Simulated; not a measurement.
## MoSi2, point defects

The reference is a 9-atom supercell of MoSi2 (space group I4/mmm, No. 139) at its relaxed geometry.

```
CELL_PARAMETERS angstrom
     -1.60108     1.60108     3.90975
      1.60108    -1.60108     3.90975
      6.40434     3.20217     0.00000
ATOMIC_POSITIONS crystal
  Mo 0.00000 0.00000 0.00000
  Mo 0.66667 0.33333 0.33333
  Mo 0.33333 0.66667 0.66667
  Si 0.33530 0.33530 0.00000
  Si 0.00197 0.66863 0.33333
  Si 0.66863 0.00197 0.66667
  Si 0.66470 0.66470 0.00000
  Si 0.33137 0.99803 0.33333
  Si 0.99803 0.33137 0.66667
```

One neutral defect a cell, atoms relaxed at fixed cell.

All numbers come from r2SCAN, no spin-orbit coupling, earlier PAW set.

| change | largest displacement of a host atom from its site in the perfect cell | pressure |
|---|---|---|
| perfect supercell | – | 0.0 GPa |
| Si on a Mo site (antisite) | 0.58 Å | ___ |
| Mo vacancy | ___ | -2.5 GPa |
| Mo interstitial (started 1.60 Å from the nearest host atom), symmetric start | 0.78 Å | 61.9 GPa |
| C started on a Mo site (on relaxing it left for a gap between Si atoms, and the Mo site stayed empty) | ___ | 4.2 GPa |

What belongs in the blanks?


- Si on a Mo site (antisite), pressure: 2.9 GPa
- Mo vacancy, largest displacement of a host atom from its site in the perfect cell: 0.94 Å
- C started on a Mo site, largest displacement of a host atom from its site in the perfect cell: 0.27 Å

The cell is small, so the values are those of an ordered compound at a high defect concentration; dilute-limit values will differ. The mesh was chosen for an insulator and is coarse for the gapless case. Defects with a symmetric start kept the site's symmetry and may sit on a saddle; the others started slightly shaken. All final runs are without spin polarisation.
